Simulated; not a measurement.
Step 1 of the relaxation of Co vacancy in CoSi (P2_13), charge 0: positions (Å) and forces (eV/Å). Method: PBE, PAW (plane waves to 420 eV). 4×4×4 shifted k-points, no spin polarisation. The relaxation began from host sites. No random moves were made, so the site's symmetry is held.

```
63
Lattice="8.8608 0.0000 0.0000 0.0000 8.8608 0.0000 0.0000 0.0000 8.8608" Properties=species:S:1:pos:R:3:forces:R:3 pbc="T T T"
Co     1.5727     3.7880     2.8577   -0.0561   -0.0065    0.0165
Co     2.8577     1.5727     3.7880    0.0165   -0.0561   -0.0065
Co     3.7880     2.8577     1.5727   -0.0065    0.0165   -0.0561
Si     0.6948     1.5204     2.9100   -0.0441   -0.0818    0.0257
Si     1.5204     2.9100     0.6948   -0.0818    0.0257   -0.0441
Si     2.9100     0.6948     1.5204    0.0257   -0.0441   -0.0818
Si     3.7356     3.7356     3.7356   -0.0013   -0.0013   -0.0013
Co     0.6425     0.6425     5.0729    0.0625   -0.0451   -0.0447
Co     1.5727     3.7880     7.2881    0.0263    0.0006    0.0045
Co     2.8577     1.5727     8.2184   -0.4819   -0.0990    0.3838
Co     3.7880     2.8577     6.0032   -0.0208    0.0031    0.0313
Si     0.6948     1.5204     7.3404   -0.2304   -0.5021    0.3693
Si     1.5204     2.9100     5.1252   -0.0209   -0.0257    0.0031
Si     2.9100     0.6948     5.9508    0.0445   -0.0128   -0.0017
Si     3.7356     3.7356     8.1660    0.0628    0.0607   -0.0356
Co     0.6425     5.0729     0.6425   -0.0451   -0.0447    0.0625
Co     1.5727     8.2184     2.8577   -0.0990    0.3838   -0.4819
Co     2.8577     6.0032     3.7880    0.0031    0.0313   -0.0208
Co     3.7880     7.2881     1.5727    0.0006    0.0045    0.0263
Si     0.6948     5.9508     2.9100   -0.0128   -0.0017    0.0445
Si     1.5204     7.3404     0.6948   -0.5021    0.3693   -0.2304
Si     2.9100     5.1252     1.5204   -0.0257    0.0031   -0.0209
Si     3.7356     8.1660     3.7356    0.0607   -0.0356    0.0628
Co     0.6425     5.0729     5.0729    0.0071   -0.0115    0.0007
Co     1.5727     8.2184     7.2881   -0.2129    0.2014    0.3300
Co     2.8577     6.0032     8.2184    0.0133   -0.0616   -0.0575
Co     3.7880     7.2881     6.0032   -0.0390   -0.0250    0.0282
Si     0.6948     5.9508     7.3404   -0.0344   -0.0369   -0.0003
Si     1.5204     7.3404     5.1252   -0.0054   -0.0810    0.0153
Si     2.9100     5.1252     5.9508   -0.0098    0.0095   -0.0031
Si     3.7356     8.1660     8.1660   -0.1099    0.0426    0.0413
Co     5.0729     0.6425     0.6425   -0.0447    0.0625   -0.0451
Co     6.0032     3.7880     2.8577    0.0313   -0.0208    0.0031
Co     7.2881     1.5727     3.7880    0.0045    0.0263    0.0006
Co     8.2184     2.8577     1.5727    0.3838   -0.4819   -0.0990
Si     5.1252     1.5204     2.9100    0.0031   -0.0209   -0.0257
Si     5.9508     2.9100     0.6948   -0.0017    0.0445   -0.0128
Si     7.3404     0.6948     1.5204    0.3693   -0.2304   -0.5021
Si     8.1660     3.7356     3.7356   -0.0356    0.0628    0.0607
Co     5.0729     0.6425     5.0729    0.0007    0.0071   -0.0115
Co     6.0032     3.7880     7.2881    0.0282   -0.0390   -0.0250
Co     7.2881     1.5727     8.2184    0.3300   -0.2129    0.2014
Co     8.2184     2.8577     6.0032   -0.0575    0.0133   -0.0616
Si     5.1252     1.5204     7.3404    0.0153   -0.0054   -0.0810
Si     5.9508     2.9100     5.1252   -0.0031   -0.0098    0.0095
Si     7.3404     0.6948     5.9508   -0.0003   -0.0344   -0.0369
Si     8.1660     3.7356     8.1660    0.0413   -0.1099    0.0426
Co     5.0729     5.0729     0.6425   -0.0115    0.0007    0.0071
Co     6.0032     8.2184     2.8577   -0.0616   -0.0575    0.0133
Co     7.2881     6.0032     3.7880   -0.0250    0.0282   -0.0390
Co     8.2184     7.2881     1.5727    0.2014    0.3300   -0.2129
Si     5.1252     5.9508     2.9100    0.0095   -0.0031   -0.0098
Si     5.9508     7.3404     0.6948   -0.0369   -0.0003   -0.0344
Si     7.3404     5.1252     1.5204   -0.0810    0.0153   -0.0054
Si     8.1660     8.1660     3.7356    0.0426    0.0413   -0.1099
Co     5.0729     5.0729     5.0729   -0.0053   -0.0053   -0.0053
Co     6.0032     8.2184     7.2881   -0.0619    0.0372   -0.0508
Co     7.2881     6.0032     8.2184   -0.0508   -0.0619    0.0372
Co     8.2184     7.2881     6.0032    0.0372   -0.0508   -0.0619
Si     5.1252     5.9508     7.3404    0.0029    0.0031    0.0053
Si     5.9508     7.3404     5.1252    0.0031    0.0053    0.0029
Si     7.3404     5.1252     5.9508    0.0053    0.0029    0.0031
Si     8.1660     8.1660     8.1660    0.6836    0.6836    0.6836
```

The cell's energy here lies 0.22 eV above the relaxed end, reached after 4 steps.
